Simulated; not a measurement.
## TlBr under a change: Tl vacancy

Take an 8-atom supercell of TlBr in the CsCl type structure (space group Pm-3m, No. 221; a = 3.915 Å) at its relaxed geometry as the base.

Perturbation: a neutral Tl vacancy, atoms relaxed at fixed cell, starting from a slightly rattled geometry.

The values are results of an electronic-structure code, PBEsol, PAW, cutoff 420 eV, no SOC, not measurements. k-mesh 5×5×5 (Γ-centred); smearing 0.01 eV (Fermi–Dirac).

```json
[
 {"quantity": "pressure", "base": "0.0 GPa", "changed": "-0.6 GPa", "shift": "-0.6 GPa"},
 {"quantity": "largest displacement of a host atom from its site in the perfect cell", "base": "–", "changed": "1.19 Å", "shift": "–"},
 {"quantity": "mean distance from the defect site to its nearest host atoms", "base": "3.39 Å", "changed": "3.15 Å", "shift": "-0.24 Å"}
]
```

Final structure:

```yaml
crystal:
  lattice:
    - [3.91453, -3.91453, -3.91453]
    - [-3.91453, 3.91453, -3.91453]
    - [3.91453, 3.91453, 3.91453]
  atoms:
    - { symbol: Tl, position: [0.99863, 0.97655, 0.97727] }
    - { symbol: Tl, position: [0.99920, 0.47665, 0.47773] }
    - { symbol: Tl, position: [0.49883, 0.12934, 0.63002] }
    - { symbol: Br, position: [0.49906, 0.47807, 0.47461] }
    - { symbol: Br, position: [0.99432, 0.97354, 0.47429] }
    - { symbol: Br, position: [0.00322, 0.47825, 0.97889] }
    - { symbol: Br, position: [0.49894, 0.97390, 0.97874] }
```

The magnetic state is the one reached from the starting moments; the real material's order can differ, and small cells can't hold many antiferromagnetic ones. In so small a cell the defect repeats every few ångströms: this is an ordered compound, not a dilute defect. The mesh was chosen for an insulator and is coarse for the gapless case. Starting moments died away, wholly or in part, for Tl vacancy; another magnetic solution may exist. The defect cell is spin-polarised and ends with 0.0 μB.
